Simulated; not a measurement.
## (BeS)n/(BeSe)m (001) superlattices, zinc blende type

Atoms and period relaxed at a fixed in-plane lattice; gaps on the mesh and listed points. Materials are held in the type named, stable or not.

Calculation: PBE (plane waves to 420 eV, PAW). Spin–orbit coupling is left out; PBE gaps are too small against experiment.

| n/m | in-plane lattice | period (Å) | PBE gap (eV) |
|---|---|---|---|
| 6/6 | BeS | 30.83 | 2.35 |
| 13/5 | BeS | 45.19 | 2.32 |
| 14/4 | BeS | 44.93 | 2.37 |
| 2/4 | BeSe | 14.99 | 2.57 |
| 10/2 | BeSe | 28.33 | ? |

Q: Complete the blanks.

A: 
- 10/2, PBE gap (eV): 2.51
